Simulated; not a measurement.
CaS (rock salt), cut as (110) film, 2 layers, bare; geometry relaxed with PBE. The relaxation kept the symmetry of its start, so a lower minimum of less symmetry isn't excluded. The in-plane lattice is held at the bulk value. The smallest surface cell admits no reconstruction. With PBE the gap on the k-mesh of the run is 2.90 eV. k-points: Γ-centred 5×7×1 mesh; occupations: Fermi-Dirac, 0.020 eV; spin polarisation not allowed. Spin-orbit coupling is left out.

### Question
What gap does HSE06 give on the same geometry and mesh?

### Answer
3.74 eV, wider by 0.84 eV.
